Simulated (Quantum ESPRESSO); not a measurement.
Quantum ESPRESSO 7.5, DFT, PBE, plane waves, SSSP 1.1.2 efficiency PBE: unreconstructed Ge(100) slab of 5 layers, 1x1 (Ge5), unrelaxed, 5 atoms. Basis and mesh were picked for this test and aren't claimed converged.

```fortran
&CONTROL
  calculation = 'scf'
  pseudo_dir = './pseudo'
  outdir = './out'
  tprnfor = .true.
  tstress = .false.
/
&SYSTEM
  ibrav = 0
  nat = 5
  ntyp = 1
  ecutwfc = 45
  ecutrho = 360
  occupations = 'smearing'
  smearing = 'mv'
  degauss = 0.02
/
&ELECTRONS
  conv_thr = 5e-09
  mixing_mode = 'local-TF'
  mixing_beta = 0.2
/
ATOMIC_SPECIES
Ge 72.6300 ge_pbe_v1.4.uspp.F.UPF
CELL_PARAMETERS angstrom
  4.000810000000   0.000000000000   0.000000000000
  0.000000000000   4.000810000000   0.000000000000
  0.000000000000   0.000000000000  19.658000000000
ATOMIC_POSITIONS crystal
Ge   0.500000000000   0.000000000000   0.356089000000
Ge   0.500000000000   0.500000000000   0.428045000000
Ge   0.000000000000   0.500000000000   0.500000000000
Ge   0.000000000000   0.000000000000   0.571955000000
Ge   0.500000000000   0.000000000000   0.643911000000
K_POINTS automatic
4 4 1 0 0 0
```

```bash
OMP_NUM_THREADS=1 mpirun -np 32 pw.x -nk 2 -in pw.in
```

The program reports k-points computed: 6, bands: 42, electrons: 70, G-vectors of the density: 244953, FFT grid: 48×48×225, symmetry operations: 8.

Machine: one whole node, AMD EPYC (Zen 5), 96 cores on 1 socket, no SMT, 12 L3 cache groups; 94 cores' worth of CPU time may be used.

On 32 ranks this takes 3.6 s. Times are wall-clock medians of two to five runs, from launch to exit, with nothing else on the machine. Processes are pinned to neighbouring cores unless said otherwise. Build: conda-forge: Open MPI 5.0, OpenMP, OpenBLAS 0.3.34 (pthreads), FFTW, ScaLAPACK, ELPA. Other compilers and libraries give other times. Scratch files lie in a memory file system.

Make this run faster without changing its result beyond 1.0 meV/atom in energy, 10 meV/Å in forces (largest component). Keep to 32 cores.

This is not unique; one that fits is going from mixing_mode = local-TF, mixing_beta = 0.2 to mixing_mode = plain (default), mixing_beta = 0.7 (default), one of the fastest among the values tried that keep the result.

```diff
-  mixing_mode = 'local-TF'
-  mixing_beta = 0.2
```

Time: 3.6 s to 2.6 s (1.4× as fast). SCF iterations go from 15 to 9. These two results differ by: energy equal as printed, forces (largest component) 3.2 meV/Å. Others tried: mixing_ndim = 4, mixing_mode = plain (default), mixing_beta = 0.7 (default) (2.6 s); mixing_ndim = 16, mixing_mode = plain (default), mixing_beta = 0.7 (default) (2.6 s); mixing_mode = plain, mixing_beta = 0.4 (2.6 s); mixing_ndim = 2, mixing_mode = plain (default), mixing_beta = 0.7 (default) (2.7 s); mixing_mode = plain, mixing_beta = 1 (2.7 s); mixing_mode = plain, mixing_beta = 0.2 (3.0 s); mixing_mode = local-TF, mixing_beta = 0.7 (3.0 s); mixing_mode = plain, mixing_beta = 0.1 (3.2 s); mixing_mode = local-TF, mixing_beta = 0.4 (3.3 s); mixing_mode = TF, mixing_beta = 1 (3.6 s); mixing_mode = TF, mixing_beta = 0.7 (3.7 s); mixing_mode = local-TF, mixing_beta = 0.1 (3.9 s); mixing_mode = TF, mixing_beta = 0.4 (4.2 s); mixing_mode = TF, mixing_beta = 0.2 (5.3 s); mixing_mode = TF, mixing_beta = 0.1 (5.5 s).
